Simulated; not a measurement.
Functionals compared on H on the unreconstructed (001) surface of TiAl3 (top plane 2 Al), one in a 2x2 cell, started at the site 'bridge Al-Al (span 2.7 Å)', in the program (plane waves, PAW). The structure was relaxed with PBE; the other rows are single points on it, each with its references at the same level. Adsorption energies are against the clean slab and half an H2 molecule; positive means less stable than these. Cutoff 420 eV (500 eV for r2SCAN).

Model: 41-atom slab, 8.4 Å thick at the start under the adsorbate (thin: gaps and levels are the slab's own), 4x4x1 mesh, Fermi-Dirac 0.1 eV, dipole correction, 16 atoms held, the rest relaxed; start symmetry kept, larger cells not searched; no spin, no spin-orbit, no U, no dispersion correction.

```tsv
functional	adsorption energy (eV)	work function of the top face (eV)	change of the work function (eV)	rough cost of the single point
PBE	0.03	4.28	0.02	–
RPBE	0.12	4.20	0.02	around 80 core-seconds (rough)
r2SCAN	0.02	4.31	0.03	very roughly 2.8 core-minutes
```

The program is a first-principles code.
